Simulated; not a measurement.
The reference is Cr in the bcc (W type) structure (space group Im-3m, No. 229; non-magnetic).

```
CELL_PARAMETERS angstrom
     -1.42397     1.42397     1.42397
      1.42397    -1.42397     1.42397
      1.42397     1.42397    -1.42397
ATOMIC_POSITIONS crystal
  Cr 0.00000 0.00000 0.00000
```

The other end (x = 1) is Mo in the bcc (W type) structure (space group Im-3m, No. 229): 15.79 Å³/atom, gap zero.

Method: plane-wave PAW DFT at the PBE level (unnamed code 420 eV), scalar-relativistic without spin-orbit coupling.

Base values:

- Shortest interatomic distance = 4.661 bohr

It is then changed as follows: Mo replaces 33.3 % of the Cr, ordered in a cell of 3 atoms (starting symmetry P-3m1) and fully relaxed.

Tabulated Pauling electronegativity and covalent radius: Cr 1.66, 1.39 Å; Mo 2.16, 1.54 Å.

Starting cell:

```yaml
crystal:
  lattice:
    - [-1.47982, 1.47982, 1.47982]
    - [-2.95964, -2.95964, 0.00000]
    - [2.95964, 0.00000, 2.95964]
  atoms:
    - { symbol: Mo, position: [0.00000, 0.00000, 0.00000] }
    - { symbol: Cr, position: [0.66667, 0.33333, 0.66667] }
    - { symbol: Cr, position: [0.33333, 0.66667, 0.33333] }
```

How does this affect the deviation of the volume from the linear?

The deviation of the volume from the linear (Vegard-type) interpolation comes out as +0.9 %.

What does the calculation give for the shortest interatomic distance after the change?

The shortest interatomic distance grows by 0.174 bohr to 4.835 bohr.

How does this affect the mixing energy?

The mixing energy comes out as +0.08 eV/atom (to 0.01 eV only: unlike meshes or grids).

These are small ordered cells, not random alloys; other orderings at the same x differ. No phonon test of stability was made. Seeded moments were not kept for x(Mo) = 0.333, 3 atoms, P-3m1 and the base. The final runs are not spin-polarised. Real Cr is antiferromagnetic at low temperature and ambient pressure, an order that this cell doesn't hold.
